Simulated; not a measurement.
Starting geometry of a relaxation of a model of amorphous Ca18Al24O54, as a machine-learned potential (CHGNet) left it. It is a model cell: composition and starting density were chosen by hand, and all elements were melted together.

```yaml
crystal:
  lattice:
    - [10.65311, 0.00000, 0.00000]
    - [0.00000, 10.65311, 0.00000]
    - [0.00000, 0.00000, 10.65311]
  atoms:
    - { symbol: Ca, position: [0.02592, 0.16828, 0.46613] }
    - { symbol: Ca, position: [0.53448, 0.40992, 0.06106] }
    - { symbol: Ca, position: [0.37891, 0.29838, 0.37376] }
    - { symbol: Ca, position: [0.04239, 0.43803, 0.33114] }
    - { symbol: Ca, position: [0.34644, 0.22443, 0.91207] }
    - { symbol: Ca, position: [0.81808, 0.97367, 0.52131] }
    - { symbol: Ca, position: [0.24773, 0.87475, 0.42135] }
    - { symbol: Ca, position: [0.49655, 0.46720, 0.65670] }
    - { symbol: Ca, position: [0.54551, 0.73507, 0.94824] }
    - { symbol: Ca, position: [0.28406, 0.87030, 0.97483] }
    - { symbol: Ca, position: [0.81036, 0.95466, 0.20685] }
    - { symbol: Ca, position: [0.03925, 0.00948, 0.71641] }
    - { symbol: Ca, position: [0.72559, 0.24946, 0.51475] }
    - { symbol: Ca, position: [0.15259, 0.37349, 0.67442] }
    - { symbol: Ca, position: [0.03189, 0.71132, 0.73835] }
    - { symbol: Ca, position: [0.00038, 0.20468, 0.02252] }
    - { symbol: Ca, position: [0.67919, 0.73012, 0.61769] }
    - { symbol: Ca, position: [0.80001, 0.24072, 0.80504] }
    - { symbol: Al, position: [0.49359, 0.71610, 0.33332] }
    - { symbol: Al, position: [0.03101, 0.93937, 0.00453] }
    - { symbol: Al, position: [0.84779, 0.70054, 0.01280] }
    - { symbol: Al, position: [0.23535, 0.34174, 0.15044] }
    - { symbol: Al, position: [0.17858, 0.07396, 0.17705] }
    - { symbol: Al, position: [0.61910, 0.47889, 0.34391] }
    - { symbol: Al, position: [0.98991, 0.75511, 0.45740] }
    - { symbol: Al, position: [0.06414, 0.67164, 0.15471] }
    - { symbol: Al, position: [0.77736, 0.23479, 0.21933] }
    - { symbol: Al, position: [0.33231, 0.60696, 0.18048] }
    - { symbol: Al, position: [0.55735, 0.02198, 0.71882] }
    - { symbol: Al, position: [0.38709, 0.78635, 0.68281] }
    - { symbol: Al, position: [0.81937, 0.46031, 0.11220] }
    - { symbol: Al, position: [0.79420, 0.93134, 0.85626] }
    - { symbol: Al, position: [0.46367, 0.95249, 0.18426] }
    - { symbol: Al, position: [0.51430, 0.00917, 0.43818] }
    - { symbol: Al, position: [0.86782, 0.48868, 0.55028] }
    - { symbol: Al, position: [0.80180, 0.65497, 0.32406] }
    - { symbol: Al, position: [0.60637, 0.10847, 0.98956] }
    - { symbol: Al, position: [0.05497, 0.45726, 0.93799] }
    - { symbol: Al, position: [0.30804, 0.56122, 0.87260] }
    - { symbol: Al, position: [0.75460, 0.52173, 0.82179] }
    - { symbol: Al, position: [0.30925, 0.07557, 0.62261] }
    - { symbol: Al, position: [0.27218, 0.60047, 0.48561] }
    - { symbol: O, position: [0.21249, 0.48971, 0.21794] }
    - { symbol: O, position: [0.63868, 0.64880, 0.39460] }
    - { symbol: O, position: [0.56066, 0.37664, 0.46291] }
    - { symbol: O, position: [0.83225, 0.81216, 0.37566] }
    - { symbol: O, position: [0.97398, 0.34135, 0.85326] }
    - { symbol: O, position: [0.89483, 0.65209, 0.56722] }
    - { symbol: O, position: [0.37558, 0.09917, 0.47060] }
    - { symbol: O, position: [0.39430, 0.64506, 0.59358] }
    - { symbol: O, position: [0.57251, 0.02811, 0.28499] }
    - { symbol: O, position: [0.99358, 0.65246, 0.30868] }
    - { symbol: O, position: [0.48773, 0.99474, 0.02401] }
    - { symbol: O, position: [0.61596, 0.60273, 0.78427] }
    - { symbol: O, position: [0.14226, 0.55656, 0.83949] }
    - { symbol: O, position: [0.96781, 0.79425, 0.08209] }
    - { symbol: O, position: [0.90989, 0.32973, 0.17145] }
    - { symbol: O, position: [0.91847, 0.03117, 0.91234] }
    - { symbol: O, position: [0.41885, 0.10773, 0.74142] }
    - { symbol: O, position: [0.76765, 0.43014, 0.67509] }
    - { symbol: O, position: [0.25688, 0.43624, 0.49007] }
    - { symbol: O, position: [0.16960, 0.16099, 0.63625] }
    - { symbol: O, position: [0.77548, 0.62291, 0.15441] }
    - { symbol: O, position: [0.38959, 0.56461, 0.01941] }
    - { symbol: O, position: [0.21526, 0.72118, 0.11918] }
    - { symbol: O, position: [0.13777, 0.69314, 0.52317] }
    - { symbol: O, position: [0.83436, 0.87006, 0.70970] }
    - { symbol: O, position: [0.32476, 0.67958, 0.34613] }
    - { symbol: O, position: [0.28310, 0.90959, 0.63588] }
    - { symbol: O, position: [0.34762, 0.41927, 0.79141] }
    - { symbol: O, position: [0.73656, 0.13171, 0.09430] }
    - { symbol: O, position: [0.15966, 0.22535, 0.25463] }
    - { symbol: O, position: [0.68230, 0.37561, 0.21543] }
    - { symbol: O, position: [0.09960, 0.86650, 0.87012] }
    - { symbol: O, position: [0.16497, 0.34611, 0.00309] }
    - { symbol: O, position: [0.87858, 0.14278, 0.62887] }
    - { symbol: O, position: [0.48955, 0.78665, 0.17763] }
    - { symbol: O, position: [0.61764, 0.05697, 0.56392] }
    - { symbol: O, position: [0.82181, 0.14679, 0.35264] }
    - { symbol: O, position: [0.67317, 0.04759, 0.83961] }
    - { symbol: O, position: [0.74292, 0.43777, 0.96542] }
    - { symbol: O, position: [0.38616, 0.28450, 0.14749] }
    - { symbol: O, position: [0.80221, 0.49055, 0.39255] }
    - { symbol: O, position: [0.47932, 0.84816, 0.44450] }
    - { symbol: O, position: [0.18703, 0.06848, 0.00700] }
    - { symbol: O, position: [0.01789, 0.01865, 0.16129] }
    - { symbol: O, position: [0.02968, 0.92094, 0.49038] }
    - { symbol: O, position: [0.87334, 0.63070, 0.86199] }
    - { symbol: O, position: [0.35112, 0.72183, 0.83394] }
    - { symbol: O, position: [0.30253, 0.97847, 0.22958] }
    - { symbol: O, position: [0.74229, 0.82830, 0.97761] }
    - { symbol: O, position: [0.53538, 0.85731, 0.72347] }
    - { symbol: O, position: [0.98346, 0.54356, 0.06749] }
    - { symbol: O, position: [0.98807, 0.37851, 0.52595] }
    - { symbol: O, position: [0.55575, 0.24922, 0.92800] }
    - { symbol: O, position: [0.48556, 0.53881, 0.25216] }
```

Method: PBE, scalar-relativistic without spin-orbit coupling (plane waves to 420 eV, PAW). Sampling: the zone centre alone; Fermi-Dirac width 0.02 eV; no spin polarisation. The cell may change its volume and shape.

Bonds are counted up to Ca-Ca 3.87 Å, Ca-Al 3.27 Å, Ca-O 2.92 Å, Al-Al 2.66 Å, Al-O 2.38 Å, O-O 1.58 Å. Two cations that share two anions don't count as bonded, nor two that share one unless they lie closer than Ca-Ca 3.77 Å, Ca-Al 3.18 Å, Al-Al 2.59 Å.

Task: What does the relaxation do?

Result: The energy falls by 17 meV/atom in 24 steps, and the largest force component goes from 0.29 to 0.011 eV/Å. The calculation finished and met its thresholds. The volume changes by +4.9 %, to 1268.7 Å³ (the energy change holds a step of up to some meV/atom where a fresh plane-wave basis is taken at the new cell). Stress components of up to 0.0 GPa stay. Mean coordination at one set of cut-offs (metal atoms count anions alone where O, N, F or Cl are present): Ca 5.89 to 5.50, Al 4.33 to 4.17, O 3.89 to 3.69.

Task: How do the atoms move (Å, apart from the cell's own change and a common shift)?

Result: 
| atom | dx | dy | dz |
|---|---|---|---|
| Ca11 | -1.17 | -0.19 | -0.08 |
| O61 | 0.69 | -0.10 | 0.17 |
| Al28 | -0.62 | 0.07 | 0.04 |
| O86 | 0.48 | -0.14 | -0.27 |
| O46 | -0.45 | 0.19 | -0.28 |
| Ca3 | 0.53 | -0.17 | 0.10 |
| Al25 | 0.45 | -0.30 | 0.13 |
| O85 | 0.47 | 0.28 | -0.10 |
| Ca18 | 0.53 | 0.10 | 0.05 |
| O48 | 0.49 | -0.11 | 0.09 |
| Ca4 | -0.32 | 0.00 | -0.39 |
| O67 | -0.49 | -0.06 | -0.08 |
| O65 | -0.48 | 0.02 | 0.12 |
| O66 | 0.37 | -0.19 | -0.27 |
| Ca16 | 0.48 | -0.04 | 0.00 |
| Ca17 | -0.41 | 0.17 | -0.10 |
| O43 | -0.09 | -0.02 | 0.43 |
| O47 | 0.43 | -0.07 | 0.01 |
| Ca15 | -0.26 | -0.13 | 0.32 |
| Al20 | -0.41 | -0.11 | -0.04 |
| O64 | -0.35 | 0.03 | 0.25 |
| O96 | 0.33 | -0.09 | 0.25 |
| Al26 | -0.40 | 0.12 | -0.05 |
| Ca10 | -0.42 | 0.04 | 0.02 |
| Ca9 | -0.10 | 0.36 | -0.10 |
| O77 | 0.37 | 0.11 | -0.02 |
| Al21 | -0.37 | 0.11 | -0.02 |
| Al42 | 0.31 | -0.14 | -0.17 |
| O45 | 0.34 | -0.07 | 0.13 |
| O56 | -0.34 | -0.03 | -0.13 |
| O87 | 0.01 | -0.31 | 0.18 |
| O60 | 0.35 | -0.05 | -0.06 |
| O95 | -0.25 | 0.13 | 0.23 |
| O57 | -0.12 | -0.16 | -0.30 |
| O51 | -0.30 | 0.18 | 0.01 |
| Ca2 | -0.19 | 0.15 | 0.24 |
| O94 | 0.26 | 0.05 | -0.21 |
| O75 | 0.12 | 0.14 | 0.26 |
| Al22 | 0.04 | 0.00 | 0.31 |
| O81 | 0.09 | -0.18 | -0.24 |
| O68 | 0.24 | 0.00 | -0.19 |
| Al24 | 0.27 | -0.04 | 0.13 |
| Ca14 | 0.24 | 0.03 | -0.17 |
| O92 | -0.25 | 0.10 | 0.11 |
| O82 | -0.06 | 0.10 | 0.26 |
| O88 | -0.28 | 0.01 | 0.02 |
| Al35 | 0.27 | -0.04 | -0.05 |
| Al23 | 0.24 | -0.01 | -0.13 |
| Al19 | 0.18 | -0.16 | -0.13 |
| Al32 | -0.21 | 0.16 | -0.07 |
| Ca6 | 0.19 | -0.17 | -0.06 |
| Ca7 | 0.24 | -0.10 | -0.02 |
| O52 | -0.19 | 0.16 | 0.03 |
| O90 | 0.04 | -0.17 | -0.18 |
| O71 | -0.23 | -0.07 | 0.03 |
| Al38 | 0.20 | -0.03 | 0.13 |
| O91 | -0.19 | 0.15 | 0.00 |
| Ca13 | 0.03 | -0.17 | 0.16 |
| Ca12 | 0.18 | -0.01 | -0.14 |
| O76 | 0.21 | -0.08 | -0.04 |
| Al31 | -0.12 | -0.12 | -0.15 |
| O80 | -0.11 | 0.19 | -0.06 |
| Ca8 | -0.21 | 0.02 | -0.03 |
| O83 | 0.19 | 0.09 | -0.02 |
| O49 | 0.02 | -0.21 | 0.01 |
| O74 | -0.19 | 0.06 | 0.00 |
| O58 | -0.20 | -0.01 | 0.00 |
| O84 | 0.15 | -0.11 | -0.04 |
| Al39 | -0.12 | 0.07 | 0.13 |
| O44 | 0.17 | -0.02 | 0.08 |
| O55 | 0.01 | 0.10 | 0.16 |
| Al37 | -0.10 | 0.15 | 0.01 |
| Al40 | -0.10 | 0.00 | -0.14 |
| Ca5 | 0.03 | 0.16 | 0.05 |
| Ca1 | -0.09 | 0.08 | -0.11 |
| O73 | 0.15 | 0.03 | -0.06 |
| O93 | 0.05 | -0.11 | 0.11 |
| O70 | -0.10 | 0.11 | 0.06 |
| O89 | -0.06 | 0.05 | 0.13 |
| O53 | 0.14 | 0.00 | -0.05 |
| Al30 | -0.10 | 0.04 | 0.09 |
| O59 | 0.01 | 0.13 | -0.05 |
| Al29 | -0.10 | 0.09 | 0.03 |
| O50 | 0.04 | 0.11 | -0.05 |
| O62 | 0.09 | -0.02 | -0.08 |
| Al34 | -0.02 | -0.10 | 0.06 |
| Al36 | 0.00 | 0.11 | 0.03 |
| O79 | -0.01 | 0.11 | 0.00 |
| O72 | -0.06 | -0.09 | -0.03 |
| Al27 | 0.02 | -0.05 | -0.10 |
| O54 | -0.02 | -0.05 | -0.09 |
| O69 | -0.03 | 0.02 | 0.10 |
| Al33 | -0.06 | 0.03 | -0.06 |
| O63 | 0.01 | -0.06 | -0.07 |
| O78 | -0.04 | -0.06 | 0.00 |
| Al41 | 0.02 | 0.01 | 0.04 |
